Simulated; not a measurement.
Starting structure for OH on the 1x1 (0001) surface of hcp Ti, one in a 2x2 cell, started at the site 'hollow Ti-Ti-Ti'.

```xyz
18
Lattice="5.8773 0.0000 0.0000 -2.9386 5.0899 0.0000 0.0000 0.0000 26.0000" Properties=species:S:1:pos:R:3 pbc="T T T"
Ti     1.4693     0.8483     9.6168
Ti     0.0000     3.3932     9.6168
Ti     4.4080     0.8483     9.6168
Ti     2.9386     3.3932     9.6168
Ti     0.0000     1.6966    11.7793
Ti    -1.4693     4.2416    11.7793
Ti     2.9386     1.6966    11.7793
Ti     1.4693     4.2416    11.7793
Ti     1.4693     0.8483    14.2207
Ti     0.0000     3.3932    14.2207
Ti     4.4080     0.8483    14.2207
Ti     2.9386     3.3932    14.2207
Ti     0.0000     1.6966    16.3832
Ti    -1.4693     4.2416    16.3832
Ti     2.9386     1.6966    16.3832
Ti     1.4693     4.2416    16.3832
O     -1.4693     2.5449    17.9432
H     -0.9193     2.5449    18.7432
```

The numbers are results of PBE (plane waves to 420 eV, PAW), not measurements.

Slab: 18 atoms, 6.8 Å thick at the start under the adsorbate (thin: gaps and levels are the slab's own); k 6x6x1, smearing 0.1 eV, dipole-corrected; 8 atoms held, the rest relaxed; no symmetry held; no spin, no spin-orbit, no U, no dispersion correction. Held atoms (counted from 1): 1, 2, 3, 4, 5, 6, 7, 8.

### Question
Which atoms move most when this structure relaxes, how far, and what energy is gained?

### Answer
the energy falls by 0.59 eV. At the end it is bonded to 3 Ti. In PBE it is, or lies within 0.03 eV of, the lowest of the starts that converged. Moves over a fifth of the largest (Å, atoms counted from 1):

| atom | Δx | Δy | Δz |
|---|---|---|---|
| H18 | -0.54 | 0.00 | -0.13 |
| O17 | 0.00 | 0.00 | -0.30 |

Path of the relaxation:

| step | E − E_final (eV) | largest force component (eV/Å) |
|---|---|---|
| 1 | 0.586 | 2.184 |
| 2 | 0.176 | 0.849 |
| 3 | 0.040 | 1.266 |
| 4 | 0.008 | 0.700 |
| 5 | 0.000 | 0.040 |
| 6 | 0.000 | 0.039 |
| 7 | 0.000 | 0.003 |
